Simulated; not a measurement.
## Worked energetics: Si(100)-2x1:H with two OH

Si(100)-2x1:H with two OH, 5 layers, surface cell 7.7 x 15.3 Å, 2x1x1 k points. Method: PBE-D3(BJ) (plane waves to 420 eV, PAW). The slab states were run without spin polarisation. Energies are electronic; tops by NEB or saddle search, between relaxed ends that need not be the lowest states, on an unconverged cell and mesh. A partial Hessian shows a single imaginary mode at the top, within the atoms moved.

Step: SiHCl3 exchanges a ligand with a surface O-H group and HCl forms.

The adsorption energy of SiHCl3 at the start, against the free SiHCl3 and the surface before it arrives, is -0.42 eV.

Total energies of the cell in eV (only differences have meaning):

| state | energy (eV) |
|---|---|
| start | -30850.596 |
| top of the barrier | -30849.826 |
| end | -30850.982 |

Problem. Work out the barrier, the reaction energy, the back barrier, whether reaction or desorption wins, the rate at 473 K and the temperature at which it reaches one per second, for an assumed prefactor of 1e13 per second.

Solution. Barrier = -30849.826 - (-30850.596) = 0.77 eV. Reaction energy = -30850.982 - (-30850.596) = -0.39 eV. Back barrier = -30849.826 - (-30850.982) = 1.16 eV.
Against the free SiHCl3 and the slab the top lies at adsorption energy + barrier = -0.42 + 0.77 = +0.35 eV, above the separated reactants, so on energy alone an adsorbed molecule leaves more readily than it reacts.
With equal prefactors, reaction over desorption at 473 K = exp((0.42 - 0.77) / 0.0408) = about 10^-3.7; desorption usually has the larger prefactor, which lowers this ratio.
With an assumed prefactor of 1e13 per second, the rate at 473 K (kT = 0.0408 eV) is 1e13 x exp(-0.77 / 0.0408) = about 10^4.8 per second, and it reaches one per second at T = 0.77 / (8.617e-5 x ln 1e13) = about 300 K. This rate is for a molecule that stays adsorbed; most leave first. A hydrogen atom moves in this step, so zero-point energy and tunnelling, left out here, usually make it faster, above all at low temperature.
